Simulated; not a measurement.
Take W in the bcc (W type) structure (space group Im-3m, No. 229; relaxed with 0.1 eV smearing) as the base.

```
CELL_PARAMETERS angstrom
     -1.58442     1.58442     1.58442
      1.58442    -1.58442     1.58442
      1.58442     1.58442    -1.58442
ATOMIC_POSITIONS crystal
  W  0.00000 0.00000 0.00000
```

Cartesian axes are those of the cell as printed.

All numbers come from an electronic-structure code, r2SCAN, PAW, cutoff 500 eV, spin-orbit coupling left out.

Strains are applied to the cell and any free atomic positions relax.

One change was made to it. Results:

```csv
quantity,base,after
energy relative to the base (free energy F),0 meV/atom,+17 meV/atom
shortest interatomic distance,2.744 Å,2.768 Å
"pressure (mean of the normal stresses, compression positive)",0.0 GPa,-7.5 GPa
```

Task: Name the change that was made.
(A) uniaxial strain ε_zz = +2.54 %
(B) uniaxial strain ε_zz = +0.94 %
(C) isotropic strain +4.51 %

Result: A, uniaxial strain ε_zz = +2.54 %. For comparison, the energy relative to the base in the other runs: isotropic strain +4.51 % gives +0.253 eV/atom; uniaxial strain ε_zz = +0.94 % gives +2.4 meV/atom.

No phonon test of stability was made. All final runs are without spin polarisation.
